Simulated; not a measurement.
Consider interstitial Na in cubic BaZrO3, charge state +1. The step: a concerted move, in which Na travels most; the atom moves 3.00 Å along (-0.54, 0.46, 0.00) of the unit cell; the moving atom starts with neighbours Ba at 2.54, Ba at 2.58; O at 2.16, O at 2.18, 2 O at 2.20 Å and ends with Ba at 2.54, Ba at 2.58; O at 2.16, O at 2.18, O at 2.20, O at 2.21 Å. DFT values are from the program (plane-wave PAW, 420 eV unless said) in a cell of 60 host sites, spin-restricted, static, with no finite-size correction. The charge state is imposed; whether it is stable for some Fermi level was not computed. Sites that were not tried may lie lower. The start lies 0.25 eV above the lowest site run (PBE). For the PBE band: the check of the saddle point's order was inconclusive.

```csv
Level,Forward barrier (eV),Cost of the band or of the saddle's single point
"PBE, the Γ point alone, band relaxed",0.92,about 40 core-minutes (a rough figure)
"PBE, a 2×2×2 k-point mesh shifted by half a step, same geometries",0.98,very roughly 4 core-minutes
"r2SCAN at 500 eV, the Γ point alone, same geometries",…,about 80 core-seconds (a rough figure)
```

Q: Complete the blanks.

A: 
- r2SCAN at 500 eV, the Γ point alone, same geometries, Forward barrier (eV): 1.01

At the Γ point alone and the same geometries, HSE06 less PBE is +0.068 eV for this barrier.

The program is a first-principles code.
